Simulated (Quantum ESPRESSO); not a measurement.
Input and output of a self-consistent single point for InBi (R3m, 2 atoms in the cell) (Quantum ESPRESSO)

Computed with PBEsol, PSlibrary PAW (PBE) pseudopotentials (plane waves; Quantum ESPRESSO 7.5).

This input was run:

```fortran
&CONTROL
 calculation = 'scf'
 prefix = 'scf'
 outdir = './work'
 pseudo_dir = './'
 tprnfor = .true.
 tstress = .true.
/
&SYSTEM
 ibrav = 0
 celldm(1) = 9.0695588166
 nat = 2
 ntyp = 2
 ecutwfc = 50
 ecutrho = 500
 occupations = 'smearing'
 smearing = 'gaussian'
 degauss = 0.0073499
 input_dft = 'pbesol'
/
&ELECTRONS
 conv_thr = 1.0d-10
/
ATOMIC_SPECIES
In   114.8180  In.pbe-dn-kjpaw_psl.1.0.0.UPF
Bi   208.9804  Bi.pbe-dn-kjpaw_psl.1.0.0.UPF
CELL_PARAMETERS {alat}
   0.0000000000     0.7071067812     0.7071067812
   0.7071067812     0.0000000000     0.7071067812
   0.7071067812     0.7071067812     0.0000000000
ATOMIC_POSITIONS {angstrom}
In    0.0288667356    0.0288667356    0.0288667356
Bi    1.6968455000    1.6968455000    1.6968455000
K_POINTS {automatic}
4 4 4  0 0 0
```

Log, with long lists cut:

```
     file In.pbe-dn-kjpaw_psl.1.0.0.UPF: wavefunction(s)  5S 5P 4D renormalized
     file Bi.pbe-dn-kjpaw_psl.1.0.0.UPF: wavefunction(s)  6P 5D renormalized

     Message from routine setup:
     using ibrav=0 with symmetry is DISCOURAGED, use correct ibrav instead
     G-vector sticks info
     --------------------
     sticks:   dense  smooth     PW     G-vecs:    dense   smooth      PW
     Sum        2839    1135    313                99461    25125    3839

     bravais-lattice index     =            0
     lattice parameter (alat)  =       9.0696  a.u.
     unit-cell volume          =     527.5255 (a.u.)^3
     number of atoms/cell      =            2
     number of atomic types    =            2
     number of electrons       =        28.00
     number of Kohn-Sham states=           18
     kinetic-energy cutoff     =      50.0000  Ry
     charge density cutoff     =     500.0000  Ry
     scf convergence threshold =      1.0E-10
     mixing beta               =       0.7000
     number of iterations used =            8  plain     mixing
     Exchange-correlation= PBESOL
                           (   1   4  10   8   0   0   0)

     crystal axes: (cart. coord. in units of alat)
               a(1) = (   0.000000   0.707107   0.707107 )
               a(2) = (   0.707107   0.000000   0.707107 )
               a(3) = (   0.707107   0.707107   0.000000 )

     reciprocal axes: (cart. coord. in units 2 pi/alat)
               b(1) = ( -0.707107  0.707107  0.707107 )
               b(2) = (  0.707107 -0.707107  0.707107 )
               b(3) = (  0.707107  0.707107 -0.707107 )

     ./In.pbe-dn-kjpaw_psl.1.0.0.UPF
     Pseudo is Projector augmented-wave + core cor, Zval = 13.0
     Shape of augmentation charge: PSQ
     Using radial grid of 1241 points,  6 beta functions with:
     Q(r) pseudized with 0 coefficients

     ./Bi.pbe-dn-kjpaw_psl.1.0.0.UPF
     Pseudo is Projector augmented-wave + core cor, Zval = 15.0
     Shape of augmentation charge: PSQ
     Using radial grid of 1283 points,  6 beta functions with:
     Q(r) pseudized with 0 coefficients

     atomic species   valence    mass     pseudopotential
     In               13.00   114.81800     In( 1.00)
     Bi               15.00   208.98040     Bi( 1.00)

      6 Sym. Ops. (no inversion) found

   Cartesian axes

     site n.     atom                  positions (alat units)
         1        In     tau(   1) = (   0.0060147   0.0060147   0.0060147  )
         2        Bi     tau(   2) = (   0.3535534   0.3535534   0.3535534  )

     number of k points=    13  Gaussian smearing, width (Ry)=  0.0073
                       cart. coord. in units 2pi/alat
        k(    1) = (   0.0000000   0.0000000   0.0000000), wk =   0.0312500
        k(    2) = (   0.1767767   0.1767767  -0.1767767), wk =   0.1875000
        k(    3) = (  -0.3535534  -0.3535534   0.3535534), wk =   0.0937500
   [... 10 lines left out ...]

     Dense  grid:    99461 G-vectors     FFT dimensions: (  72,  72,  72)

     Smooth grid:    25125 G-vectors     FFT dimensions: (  45,  45,  45)

     Initial potential from superposition of free atoms

     starting charge      27.9956, renormalised to      28.0000

     Self-consistent Calculation

     iteration #  1     ecut=    50.00 Ry     beta= 0.70
     Davidson diagonalization with overlap
     ethr =  1.00E-02,  avg # of iterations =  4.3

     Threshold (ethr) on eigenvalues was too large:
     Diagonalizing with lowered threshold

     Davidson diagonalization with overlap
     ethr =  8.46E-05,  avg # of iterations =  4.0

     total energy              =   -1300.55892500 Ry
     estimated scf accuracy    <       0.02749594 Ry

     iteration #  2     ecut=    50.00 Ry     beta= 0.70
     Davidson diagonalization with overlap
     ethr =  9.82E-05,  avg # of iterations =  2.0

     total energy              =   -1300.56297285 Ry
     estimated scf accuracy    <       0.00578669 Ry

     iteration #  3     ecut=    50.00 Ry     beta= 0.70
     Davidson diagonalization with overlap
     ethr =  2.07E-05,  avg # of iterations =  2.0

     total energy              =   -1300.56445522 Ry
     estimated scf accuracy    <       0.00043343 Ry

   [... 4 blocks of this kind left out ...]

     iteration #  8     ecut=    50.00 Ry     beta= 0.70
     Davidson diagonalization with overlap
     ethr =  1.15E-11,  avg # of iterations =  2.8

     total energy              =   -1300.56453451 Ry
     estimated scf accuracy    <          1.6E-10 Ry

     iteration #  9     ecut=    50.00 Ry     beta= 0.70
     Davidson diagonalization with overlap
     ethr =  5.76E-13,  avg # of iterations =  3.2

     End of self-consistent calculation

          k = 0.0000 0.0000 0.0000 (  3143 PWs)   bands (ev):

   -15.6070 -15.5935 -15.5935 -15.5705 -15.5705  -7.8041  -7.7931  -7.7931
    -7.7387  -7.7387  -4.7341   4.7810   6.6776   6.8532   6.8532   9.5535
     9.5535   9.7080

          k = 0.1768 0.1768-0.1768 (  3149 PWs)   bands (ev):

   -15.6061 -15.5931 -15.5929 -15.5699 -15.5692  -7.8274  -7.7931  -7.7869
    -7.7401  -7.7391  -4.3553   2.7731   6.1618   6.3171   6.8631  10.1858
    10.3868  10.9035

   [... 11 blocks of this kind left out ...]

     the Fermi energy is     6.5426 ev

!    total energy              =   -1300.56453451 Ry
     estimated scf accuracy    <          5.8E-11 Ry
     smearing contrib. (-TS)   =      -0.00021450 Ry
     internal energy E=F+TS    =   -1300.56432001 Ry

     The total energy is F=E-TS. E is the sum of the following terms:
     one-electron contribution =    -128.13862992 Ry
     hartree contribution      =      84.11509883 Ry
     xc contribution           =     -78.01412021 Ry
     ewald contribution        =    -165.20783387 Ry
     one-center paw contrib.   =   -1013.31883483 Ry

     convergence has been achieved in   9 iterations

     Forces acting on atoms (cartesian axes, Ry/au):

     atom    1 type  1   force =    -0.00582432   -0.00582432   -0.00582432
     atom    2 type  2   force =     0.00582432    0.00582432    0.00582432

     Total force =     0.014267     Total SCF correction =     0.000004

          total   stress  (Ry/bohr**3)                   (kbar)     P=      -12.32
  -0.00008375   0.00002814   0.00002814          -12.32        4.14        4.14
   0.00002814  -0.00008375   0.00002814            4.14      -12.32        4.14
   0.00002814   0.00002814  -0.00008375            4.14        4.14      -12.32

   JOB DONE.
```

The run converged in 9 iterations.

The starting cell comes from a database of computed structures (which also holds hypothetical and non-ambient phases and stackings), without a prior relaxation at this level. Its lattice was rescaled by up to half a per cent. One atom was moved a little off its site on purpose, which lowers the symmetry from zincblende to R3m. Zincblende is a hypothetical phase here: InBi's stable form is tetragonal.

The run leaves out spin–orbit coupling, which is strong in Bi and would split and shift the bands near the Fermi energy. The off-diagonal stresses should not be relied on, since shear stresses with PAW have a known fault in this code.

Cost on one core of a shared machine: roughly 60 s.
